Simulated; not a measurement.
For ZnS (P3m1, No. 156, 36 atoms in the cell; start mp-556989; a measured phase of this formula has another space group), PBEsol (PAW) gives:

| Quantity | Value |
|---|---|
| lattice constant a | 3.786 Å |
| c axis length | 55.731 Å |
| cohesive energy | 3.30 eV/atom |
| band gap | 2.11 eV |

Q: What does r²SCAN+rVV10 (PAW) give for the same quantities?

A: 
- lattice constant a: 3.794 Å (goes up by 0.2 %)
- lattice parameter c: 55.864 Å (grows by 0.2 %)
- cohesive energy: 3.35 eV/atom (goes up by 0.05 eV/atom)
- band gap: 2.73 eV (grows by 0.62 eV)

Changes are worked out from the printed values.

Unless a cell is named, each level is at its own relaxed cell.

Density-functional gaps are differences of (generalised) Kohn–Sham levels.

Caveats: the relaxation could not lower the start's symmetry, so the cell can be a saddle point above a distorted one (PBEsol, r²SCAN+rVV10). The program's density-functional and Hartree–Fock values are scalar-relativistic unless marked +SOC, with PAW data made under PBE.

A start named mp-… is a Materials Project structure, which need not be a measured phase.
